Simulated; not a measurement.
Input and output of a self-consistent single point for SnS2 (P-3m1, 3 atoms in the cell) (unnamed code).

Computed with PBE with spin-orbit coupling, PAW files (plane waves; the unnamed code).

```
CELL_PARAMETERS angstrom
      3.68607     0.00000     0.00000
     -1.84303     3.19223     0.00000
      0.00000     0.00000     6.24876
ATOMIC_POSITIONS crystal
  Sn 0.00000 0.00000 0.00000
  S  0.33333 0.66667 0.23465
  S  0.66667 0.33333 0.76535
```

Reference input (self-consistent single point, DFT, PBE, plane waves, PAW files): kpoints.mp_grid.grid = 7 7 4; hamiltonian.xc = pbe; hamiltonian.pseudopotentials = {kind: paw} (the program's default PAW files); scf.occupations.method = fermi_dirac; scf.occupations.width = 0.05 eV. This run's input differs from it in these lines:

Unnamed-code input:
```diff
@@ -14,3 +14,6 @@
   xc: pbe
-  pseudopotentials: { paw: { folder: ./paw }, kind: paw }
+  pseudopotentials: { paw: { folder: ./paw }, kind: paw_fr }
+magnetization:
+  noncollinear: true
+  spin_orbit: true
 scf:
```

The program printed (abridged):

```
SCF iter   1: F=—  HF=-7831.896447 eV  |F-HF|=—  |Δ(HF+E_count)|=         —  Δρ=3.12e-2  dr2=8.27e-1  dr2_m=0.00e0 (ungated)  ethr=3.10e-3  |M|=0.00e0 ∫|m|=0.00e0 μB  |m|>n=0.0e0 m-floor=0.0e0 τ_xc=0.0e0  β_m=0.30  ⟨swp⟩=9.0  Hψ=2810  notcnv=0  defer=8
all-band conjugate gradients solve this SCF's bands
preconditioner: auto → Resta (q_TF=auto, 2.294 Å⁻¹)
   [... lines left out ...]
SCF iter   7: F=—  HF=-7831.690711 eV  |F-HF|=—  |Δ(HF+E_count)|=   1.07e-5  Δρ=4.66e-5  dr2=2.64e-6  dr2_m=0.00e0 (ungated)  ethr=1.27e-7  |M|=0.00e0 ∫|m|=0.00e0 μB  |m|>n=0.0e0 m-floor=0.0e0 τ_xc=0.0e0  β_m=0.92  ⟨swp⟩=2.9  Hψ=957  notcnv=0  defer=88
SCF iter   8: F=-7831.690712 eV  HF=-7831.690712 eV  |F-HF|=1.21e-7  |Δ(HF+E_count)|=   1.39e-6  Δρ=6.82e-6  dr2=4.15e-8  dr2_m=0.00e0 (ungated)  ethr=3.85e-10  |M|=0.00e0 ∫|m|=0.00e0 μB  |m|>n=0.0e0 m-floor=0.0e0 τ_xc=0.0e0  ⟨swp⟩=11.4  Hψ=2761  notcnv=0
SCF 1 converged in 8 iterations: F = -7831.690712 eV  dr2 = 4.15e-8
Magnetization: |M| = 0.0000 μB,  M = (+0.0000, +0.0000, +0.0000) μB
Absolute magnetization: 0.0000 μB (∫|m|)
  site 0: m = (+0.0000, +0.0000, +0.0000) μB, |m| = 0.0000 μB  (R = 1.07 Å)
  site 1: m = (+0.0000, +0.0000, +0.0000) μB, |m| = 0.0000 μB  (R = 1.07 Å)
  site 2: m = (+0.0000, +0.0000, +0.0000) μB, |m| = 0.0000 μB  (R = 1.07 Å)
Free energy (F): -7831.690712 eV
Internal energy: -7831.690712 eV  (E = F + TS)
E sigma→0 (E₀):  -7831.690712 eV
Entropy (-TS):   -0.000000 eV (-0.000 meV/atom)
Fermi energy:    6.207434 eV
--- Forces (eV/Å), atoms counted from 1 ---
  atom   1  Sn     0.00000000     0.00000000     0.00000000
  atom   2  S      0.00000000     0.00000000     0.14418047
  atom   3  S      0.00000000     0.00000000    -0.14418047
--- Stress (GPa, compression-positive) ---
        1.315501       0.000000       0.000000
        0.000000       1.315501       0.000000
        0.000000       0.000000       1.610247
  P = ⅓ Tr σ = 1.4137 GPa (14.137 kbar)
  The stress holds the Pulay correction. Without it, at fixed plane waves, as pw.x and ABINIT print it: P = 1.3978 GPa
```

The run converged in 8 iterations. Against the reference run the pressure hardly changes (1.44 to 1.41 GPa) and the largest force moves little (0.148 to 0.144 eV/Å).

The starting cell comes from a database of computed structures (which also holds hypothetical and non-ambient phases and stackings), without a prior relaxation at this level. Its lattice was rescaled by a random factor within 2.5 % of one. The unnamed code's pressure includes its estimate of the finite-basis (Pulay) stress. A gap is left out here, as mesh or smearing make it unsure.
